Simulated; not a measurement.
The starting structures come from a database of crystals and need not be the phases stable at ambient conditions.

Tunnelling through a barrier is set by its complex band structure: the current falls as exp(−2κd) with the smallest κ.

Input:

```
MgO
1.0
    3.25773     0.00000     0.00000
    0.00000    15.46054     0.00000
    1.62887    -0.00090     2.82296
Mg O
6 6
Cartesian
  3.25773  10.01783   1.88066
  3.25773  15.13836   1.88235
  0.00000  12.58179   0.00000
  1.62887   7.45263   2.81618
  3.25773   2.27888   0.00678
  1.62887   4.85276   0.94174
  3.25773  13.16559   1.88179
  3.25773   8.04507   1.87614
  3.25773   0.28447   0.00169
  1.62887  10.60503   2.82240
  0.00000   5.45912   0.00000
  1.62887   2.87690   0.94739
```

Space group of this cell: Cm. The cell is taken as given.

Transport runs along the normal of the first two printed cell vectors.

The gap is the functional's own, uncorrected, and κ follows it; spin-orbit coupling is left out. Mid-gap values are interpolated between the computed energies.

Estimate the band gap and the smallest decay constant κ at mid-gap that r2SCAN run with an electronic-structure code returns for this system.

Gap 4.27 eV on a 10×2×10 mesh; κ = 0.334 1/Å, at the zone centre.
